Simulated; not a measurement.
```xyz
12
Lattice="4.6798 0.0000 0.0000 0.0000 4.6798 0.0000 0.0000 0.0000 19.9848" Properties=species:S:1:pos:R:3 pbc="T T T"
Cd     0.0000     0.0000     0.0000
Te     2.3399     0.0000     1.6541
Cd     2.3399     2.3399     3.3081
Te     0.0000     2.3399     4.9622
Hg     0.0000     0.0000     6.6333
Te     2.3399     0.0000     8.3043
Hg     2.3399     2.3399     9.9754
Te     0.0000     2.3399    11.6465
Hg     0.0000     0.0000    13.3175
Te     2.3399     0.0000    14.9886
Hg     2.3399     2.3399    16.6597
Te     0.0000     2.3399    18.3307
```

Method: PBE (plane waves to 420 eV, PAW). Spin–orbit coupling is left out; with elements this heavy it can move edges by tenths of an eV. Its k-point mesh 7×7×2, Fermi–Dirac width 0.01 eV.

**Question.** This cell holds two materials in layers. Name them, and give its gap.

**Answer.** A (001) superlattice of 2 double layers of CdTe and 4 of HgTe (both in the zinc blende type), in-plane lattice that of CdTe; the cell holds Cd2Te6Hg4.
PBE gap of the superlattice over the mesh and listed points off it: under 0.05 eV
